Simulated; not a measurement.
Carrier properties of AlN (F-43m)

Given:

```
CELL_PARAMETERS angstrom
      0.00000     2.18887     2.18887
      2.18887     0.00000     2.18887
      2.18887     2.18887     0.00000
ATOMIC_POSITIONS crystal
  Al 0.00000 0.00000 0.00000
  N  0.25000 0.25000 0.25000
```

These are r2SCAN with spin-orbit coupling, rigid bands (plane waves, PAW) values and carry that method's errors. How the cell was made: cell and atoms relaxed with PBEsol.

The band gap is 3.93 eV. The electron conductivity mass (300 K, dilute) is 0.38 mₑ, the hole conductivity mass (300 K, dilute) is 1.44 mₑ and the effective density of states N_c (300 K) comes out as 1.8e19 cm⁻³. The effective density of states N_v (300 K) is 5.2e20 cm⁻³ and the density-of-states mass, electrons is 0.80 mₑ. The density-of-states mass, holes is 7.5 mₑ. The Seebeck coefficient, n-type 1e19 cm⁻³, 300 K comes out as -270 μV/K and the best n-type power factor at 300 K for τ = 10 fs (best axis; densities from 1e16 to 1e21 cm⁻³ tried, whether or not they can be reached) is 7.7 μW/(cm·K²) at 1e20 cm⁻³. The Seebeck coefficient, p-type 1e19 cm⁻³, 300 K comes out as 544 μV/K.

Rigid bands; masses and Seebeck coefficients take one relaxation time τ for all states and one kind of carrier; polarons and phonon drag are left out. Geometry: cell and atoms relaxed with PBEsol.

AlN (F-43m) is not the form stable at room temperature and pressure; it is a metastable, high-pressure, high- or low-temperature or hypothetical form.
